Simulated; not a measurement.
DFT, LDA, plane waves, the program's default PAW files: Li3YSb2, long cell, atoms displaced (from the phase in space group 164, mp-1206280) (Li15Y5Sb10), 30 atoms. Basis and mesh were picked for this test and aren't claimed converged.

```
Item                                                        Value
------------------------------  ---------------------------------
cell                            4.53, 4.53, 35.94 Å; 90, 90, 120°
distance to the nearest atom                       2.64 to 3.15 Å
task                                                 single point
k mesh                                                      4×4×1
hamiltonian.xc                                                lda
kind of files                                                 paw
scf.occupations.method                                fermi_dirac
scf.occupations.width                                     0.05 eV
scf.initial_density.chi_scale                                 0.1
output.forces                                                true
binding of workers (--pin)                                    off
k-point pools (--kpoint-pools)                                  1
memory maximum (--max-ram)                                   8GiB
accuracy                                         medium (default)
basis.precision                                    auto (default)
basis.xc_grid                                         1 (default)
scf.eigensolver.kind                               auto (default)
scf.convergence.dr2_threshold               6.39075e-07 (default)
scf.lower_state_search                            light (default)
k-points after symmetry                                        10
bands at the start                                            155
electrons                                                     250
plane waves at Γ                                            12439
cutoff (eV)                                                   420
FFT grid                                                32×32×243
symmetry operations                                             1
```

One run each.

All on 4 threads. Base settings, kept where nothing else is said: scf.mixing.algorithm = auto (default), scf.mixing.preconditioner = auto (default), scf.algorithm = auto (default) (scf.mixing.beta, scf.mixing.ndim, scf.mixing.q_tf not set). The settings tried:…
- scf.mixing.ndim = 4
- scf.mixing.algorithm = anderson
- scf.algorithm = direct_min
- scf.mixing.algorithm = broyden, scf.mixing.beta = 0.1
- scf.mixing.algorithm = broyden, scf.mixing.preconditioner = none
- scf.mixing.algorithm = broyden, scf.mixing.beta = 1
- scf.mixing.algorithm = anderson, scf.mixing.ndim = 1
- scf.mixing.preconditioner = kerker_dos
- scf.mixing.algorithm = anderson, scf.mixing.ndim = 4
- the base settings
- scf.mixing.algorithm = anderson, scf.mixing.ndim = 16
- scf.mixing.preconditioner = kerker
- scf.mixing.algorithm = broyden
- scf.mixing.algorithm = broyden, scf.mixing.preconditioner = kerker
- scf.mixing.algorithm = broyden, scf.mixing.preconditioner = kerker, scf.mixing.q_tf = 0.5 1/Å
- scf.mixing.ndim = 16
- scf.mixing.algorithm = broyden, scf.mixing.beta = 0.3
- scf.mixing.preconditioner = local_kerker
- scf.mixing.preconditioner = resta
- scf.mixing.preconditioner = ldos
- scf.mixing.algorithm = broyden, scf.mixing.preconditioner = kerker, scf.mixing.q_tf = 1.5 1/Å
- scf.mixing.algorithm = msr1
- scf.mixing.preconditioner = none
- scf.mixing.algorithm = broyden, scf.mixing.beta = 0.7

Problem. Which settings need the fewest SCF iterations, which the most, and do any fail to converge?

Solution. Fewest SCF iterations, with those close behind: scf.mixing.preconditioner = kerker_dos (9); scf.mixing.preconditioner = ldos (9); scf.mixing.algorithm = broyden, scf.mixing.preconditioner = kerker, scf.mixing.q_tf = 0.5 1/Å (10); scf.mixing.algorithm = broyden, scf.mixing.preconditioner = kerker, scf.mixing.q_tf = 1.5 1/Å (10); scf.algorithm = direct_min (10); scf.mixing.algorithm = broyden, scf.mixing.beta = 1 (12). Most among those that reach the base run's result: scf.mixing.algorithm = anderson, scf.mixing.ndim = 1 (77). All converged. In the base run the program took: scf.mixing.algorithm MSR1, scf.eigensolver.kind band_cg, --slots 4.

```tsv
setting	SCF iterations	applications of H to a band	end
scf.mixing.preconditioner = kerker_dos	9	27854	converged
scf.mixing.preconditioner = ldos	9	29717	converged
scf.mixing.algorithm = broyden, scf.mixing.preconditioner = kerker, scf.mixing.q_tf = 0.5 1/Å	10	28992	converged
scf.mixing.algorithm = broyden, scf.mixing.preconditioner = kerker, scf.mixing.q_tf = 1.5 1/Å	10	26417	converged
scf.algorithm = direct_min	10	172412	converged
scf.mixing.algorithm = broyden, scf.mixing.beta = 1	12	35389	converged
the base settings	13	29145	converged
scf.mixing.algorithm = msr1	13	29145	converged
scf.mixing.preconditioner = kerker	13	29145	converged
scf.mixing.algorithm = broyden, scf.mixing.beta = 0.7	13	34166	converged
scf.mixing.ndim = 16	13	29176	converged
scf.mixing.ndim = 4	14	32146	converged
scf.mixing.algorithm = broyden	15	37048	converged
scf.mixing.algorithm = anderson	15	35515	converged
scf.mixing.algorithm = broyden, scf.mixing.preconditioner = kerker	15	37048	converged
scf.mixing.algorithm = anderson, scf.mixing.ndim = 16	15	39318	converged
scf.mixing.preconditioner = local_kerker	16	38576	converged
scf.mixing.algorithm = anderson, scf.mixing.ndim = 4	16	38973	converged
scf.mixing.algorithm = broyden, scf.mixing.beta = 0.3	17	42988	converged
scf.mixing.preconditioner = none	20	45985	converged
scf.mixing.preconditioner = resta	20	45985	converged
scf.mixing.algorithm = broyden, scf.mixing.preconditioner = none	23	54868	converged
scf.mixing.algorithm = broyden, scf.mixing.beta = 0.1	26	58090	converged
scf.mixing.algorithm = anderson, scf.mixing.ndim = 1	77	113190	converged
```

An iteration's cost differs between solvers, so these counts don't give the time.

Keys are those of the program.
